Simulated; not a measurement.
# CrPdO2 (space group R-3m, No. 166; ferromagnetic; a model cell, its experimental status unchecked)

CrPdO2 is taken in the trigonal space group R-3m, hexagonal axes (No. 166), Pearson symbol hR4. Lattice parameters: a = b = 2.9705 Å, c = 18.1187 Å, α = β = 90.00°, γ = 120.00°. Pd on 3a is coordinated by 2 O at 2.028 Å (linear). Cr on 3b sees 6 O at 1.981 Å (octahedral). O on 6c sees 3 Cr at 1.981 Å and 1 Pd at 2.028 Å (tetrahedral). (Neighbours: up to the widest gap in distance over summed covalent radii, below 1.35, at either atom; cation-cation and far metal-metal contacts left out.)
(The calculation used a cell of 4 atoms; values per cell refer to that cell.)

Method: Kohn–Sham DFT with the PBE functional, run with PAW and 420 eV plane waves, no SOC. Γ-centred 17×17×17 mesh, Fermi–Dirac width 0.05 eV.

| Quantity | Result |
|---|---|
| Volume per atom | 11.54 Å³ |
| Density | 6.85 g/cm³ |
| Band gap | zero |
| Magnetic state | ferromagnetic |
| Total energy | -2871.485 eV/atom (σ→0; compares only within this code and set-up) |

Whether these cells are dynamically stable was not tested. No Hubbard U is applied and the magnetic state is the run's own (CrPdO2 ferromagnetic); small cells can't hold the antiferromagnetic order that many such compounds have, so gaps and moments can be off.
